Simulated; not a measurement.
What biaxial strain +4.04 %, plane normal [001], relaxed out of plane does to VBiO4

Take VBiO$_{4}$ (space group I4_1/a, No. 88; a = 5.121 Å, c = 11.623 Å) as the base. This is the tetragonal scheelite form, stable at high temperature; at room temperature the scheelite-type crystal is monoclinic. Axes: x, y, z lie along a, b, c of the conventional cell.

One thing is altered: tensile biaxial strain of 4.04 % in the plane normal to [001], as in epitaxy on a mismatched substrate; the out-of-plane cell vector and the atoms relax.

The values are results of r2SCAN (PAW; 500 eV plane waves; no SOC), earlier PAW set, not measurements. Γ-centred 7×7×7 mesh, Fermi–Dirac width 0.05 eV.

Volume per atom: 13.18 Å³ (base 12.70 Å³)
Space group: I4_1/a (No. 88) (base I4_1/a (No. 88))
Shortest interatomic distance: 1.733 Å (base 1.723 Å)
Energy relative to the base (free energy F): +26 meV/atom
Pressure (mean of the normal stresses, compression positive): -5.02 GPa (base 0.00 GPa)
Band gap: 2.52 eV (base 2.48 eV)
Gap character: indirect, Γ–X (71 % along) → a mesh point off the symmetry lines (base indirect, Γ–X (71 % along) → S₀–Γ (17 % along))
Width of the top valence band: 0.66 eV (base 0.86 eV)
Out-of-plane strain: -4.10 %
Ratio −ε⊥/ε∥: 1.02
Mean in-plane stress (compression positive): -7.5 GPa

Spin-orbit coupling, missing from the scalar runs, can matter with Bi. No phonon test of stability was made. Seeded moments were not kept for the base. All final runs are without spin polarisation.
